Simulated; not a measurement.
Na₃SBr (model structure, started from the Li3OCl type, Pm-3m, No. 221, 5 atoms in the cell), treated with G0W0@PBEsol (hard PAW, contour deformation).

The cell is the one relaxed with PBEsol. Conventional cell: a = 5.1965 Å, b = 5.1965 Å, c = 5.1965 Å, α = 90.00°, β = 90.00°, γ = 90.00°.

One run with a 6×6×6 mesh, response cutoff 70 eV and 343 empty bands, not extrapolated in mesh or basis; no spin–orbit coupling.

Highest filled and lowest empty level by k point (fractions of the reciprocal vectors of the cell (5.196 0.000 -0.000) (-0.000 5.196 0.000) (-0.000 0.000 5.196) Å; eV from the valence maximum of each method):

| k | PBEsol filled | PBEsol empty | QP filled | QP empty |
|---|---|---|---|---|
| 0 0 0 | 0.00 | 2.49 | 0.00 | 4.23 |
| 0 0.167 0.167 | -0.06 | 3.25 | ___ | ___ |
| 0 -0.5 -0.5 | -0.16 | 4.28 | -0.19 | 6.06 |
| 0.167 0.167 -0.5 | -0.14 | 4.77 | -0.16 | 6.61 |
| 0.167 0.333 -0.5 | -0.19 | 4.73 | ___ | ___ |
| 0.333 0.333 0.333 | -0.31 | 5.15 | -0.34 | 7.04 |
| 0.333 0.333 -0.5 | -0.37 | 5.32 | -0.40 | 7.20 |
| -0.5 -0.5 -0.5 | -0.72 | 6.15 | -0.77 | 8.10 |

Problem. Estimate the withheld levels to about 0.1 eV.

Solution. 
- 0 0.167 0.167, QP filled: -0.07
- 0 0.167 0.167, QP empty: 5.04
- 0.167 0.333 -0.5, QP filled: -0.21
- 0.167 0.333 -0.5, QP empty: 6.55

Note: the relaxation could raise the start's symmetry but not lower it, so the cell can be a saddle point; the run passed through a metallic state, so it can have ended on another state than the lowest.

A model structure was made by putting elements into a prototype or built by hand; it is no filed structure, need not be a known phase, and can be a saddle point held by its symmetry.

The program is a quantum-chemistry and plane-wave code.
